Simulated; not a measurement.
Run on PtAl2 (I4mm, 3 atoms in the cell): relaxation of the atoms.

Level of theory: PBE (plane waves, PAW).

The change in words: one atom moved by 0.15 angstrom; relax: default → atoms; relax.f_tol: default → 0.1 eV/Å. Reference geometry:
```
PtAl2
1.0
    0.00000     2.96387     2.96387
    2.96387     0.00000     2.96387
    2.96387     2.96387     0.00000
Al Pt
2 1
Direct
  0.25000   0.25000   0.25000
  0.75000   0.75000   0.75000
  0.00000   0.00000   0.00000
```

Reference input (self-consistent single point, DFT, PBE, plane waves, default PAW files): basis.ecutwfc = 420 eV; kpoints.mp_grid.grid = 10 10 10; hamiltonian.xc = pbe; hamiltonian.pseudopotentials = {kind: paw} (the program's default PAW files); scf.occupations.method = gaussian; scf.occupations.width = 0.1 eV. This run's input differs from it in these lines:

Input:
```diff
@@ -9,3 +9,3 @@
     - { symbol: Al, position: [0.750000, 0.750000, 0.750000] }
-    - { symbol: Pt, position: [0.000000, 0.000000, 0.000000] }
+    - { symbol: Pt, position: [0.025305, 0.025305, -0.025305] }
 basis:
@@ -23,2 +23,4 @@
     width: 0.1 eV
+relax:
+  f_tol: 0.1
 output:
```

Log, with long lists cut:

```
   [... SCF lines of the steps left out ...]
relax step   1: F+E_penalty+E_count = -13600.58194511 eV  Δ(F+E_penalty+E_count) = +0.000e0 eV  max|allowed force component| = 1.272e0 eV/Å  Δτ_max = 0.0000 Å  (6 SCF iters, dr2 threshold 1.00e-4 eV, accepted)
relax step   2: F+E_penalty+E_count = -13600.66232987 eV  Δ(F+E_penalty+E_count) = -8.038e-2 eV  max|allowed force component| = 4.962e-1 eV/Å  Δτ_max = 0.0607 Å  (6 SCF iters, dr2 threshold 1.00e-4 eV, accepted)
relax step   3: F+E_penalty+E_count = -13600.67694215 eV  Δ(F+E_penalty+E_count) = -1.461e-2 eV  max|allowed force component| = 1.494e-3 eV/Å  Δτ_max = 0.0392 Å  (6 SCF iters, dr2 threshold 1.54e-5 eV, accepted)
relax step   4: F+E_penalty+E_count = -13600.67694215 eV  Δ(F+E_penalty+E_count) = -9.968e-10 eV  max|allowed force component| = 1.511e-3 eV/Å  Δτ_max = 0.0000 Å  (6 SCF iters, accepted)
the relaxation is at rest under the 8 symmetry operations that the run kept from its start: a minimum is not shown …
Stability not checked: this state was not tested for a lower state beside it, because too few of the mixer's solves of this state at the end of the SCF gave a …
Free energy (F): -13600.676942 eV
Internal energy: -13600.671998 eV  (E = F + TS)
E sigma→0 (E₀):  -13600.674470 eV
Entropy (-TS):   -0.004944 eV (-1.648 meV/atom)
Fermi energy:    11.243757 eV
--- Forces (eV/Å), atoms counted from 1 ---
  atom   1  Al     0.00000000    -0.00000000     0.00075540
   [... lines left out ...]
  F+E_penalty+E_count = -13600.67694215 eV   max|allowed force component| = 1.511e-3 eV/Å
  atoms:
    - { symbol: Al, position: [0.2584248962788727, 0.2584248962788727, 0.24157510372112723] }
    - { symbol: Al, position: [0.7584248962788727, 0.7584248962788727, 0.7415751037211273] }
    - { symbol: Pt, position: [0.00845520744225451, 0.00845520744225451, -0.00845520744225451] }
```

The run converged.  The full log also holds: “iter 4 did not close the SCF: its close was put off for the readings that it lacked (scf_convergence_deferred on its scf_iter line)”. The full log also holds: “iter 4 did not close the SCF: its close was put off for the readings that it lacked (scf_convergence_deferred on its scf_iter line)”.

Summary of the result:
```
Property                                                  Value
-----------------------------------------------  --------------
Free energy E − TS (on the zero of these files)  -13600.6769 eV
Fermi level (on the code's own zero)                   11.24 eV
Pressure                                               1.24 GPa
Largest force (vector length)                        0.002 eV/Å
Relaxation steps                                              4
```

The starting cell has typed, rounded lattice constants, without a prior relaxation at this level. Its lattice was rescaled by up to half a per cent. For this run, on top of that: one atom moved by 0.15 angstrom. Spin polarisation is off. The relaxation keeps the symmetry of its start, so its end need not be a minimum. The program's pressure includes its estimate of the finite-basis (Pulay) stress.
